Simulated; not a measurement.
Start of a relaxation of (Si)4/(Ge)5 zinc blende (111) superlattice on Si:

```xyz
18
Lattice="3.8679 0.0000 0.0000 -1.9339 3.3497 0.0000 0.0000 0.0000 29.8461" Properties=species:S:1:pos:R:3 pbc="T T T"
Si     0.0000     0.0000     0.0000
Si     0.0000     0.0000     2.3686
Si     0.0000     2.2331     3.1581
Si     0.0000     2.2331     5.5267
Si     1.9339     1.1166     6.3162
Si     1.9339     1.1166     8.6848
Si     0.0000     0.0000     9.4743
Si     0.0000     0.0000    11.8429
Ge     0.0000     2.2331    12.6680
Ge     0.0000     2.2331    15.2501
Ge     1.9339     1.1166    16.1107
Ge     1.9339     1.1166    18.6928
Ge     0.0000     0.0000    19.5535
Ge     0.0000     0.0000    22.1355
Ge     0.0000     2.2331    22.9962
Ge     0.0000     2.2331    25.5783
Ge     1.9339     1.1166    26.4390
Ge     1.9339     1.1166    29.0210
```

These are PBE (plane waves to 420 eV, PAW) values and carry that method's errors. No spin–orbit coupling. Its k-point mesh 9×9×1, Fermi–Dirac width 0.01 eV.

Held fixed: cell quantities a, b, angles; free forces relaxed under 0.02 eV/Å.

**Question.** What does it relax into, and how much energy is released?

**Answer.** The energy falls by 0.168 eV, and the end has space group P-3m1, which the start had and the run cannot lower.

```xyz
18
Lattice="3.8679 0.0000 0.0000 -1.9339 3.3497 0.0000 0.0000 0.0000 29.5303" Properties=species:S:1:pos:R:3 pbc="T T T"
Si     0.0000     0.0000    -0.0552
Si     0.0000     0.0000     2.3091
Si     0.0000     2.2331     3.0967
Si     0.0000     2.2331     5.4650
Si     1.9339     1.1166     6.2526
Si     1.9339     1.1166     8.6209
Si     0.0000     0.0000     9.4085
Si     0.0000     0.0000    11.7728
Ge     0.0000     2.2331    12.6127
Ge     0.0000     2.2331    15.0922
Ge     1.9339     1.1166    16.0002
Ge     1.9339     1.1166    18.4754
Ge     0.0000     0.0000    19.3859
Ge     0.0000     0.0000    21.8620
Ge     0.0000     2.2331    22.7726
Ge     0.0000     2.2331    25.2477
Ge     1.9339     1.1166    26.1557
Ge     1.9339     1.1166    28.6352
```
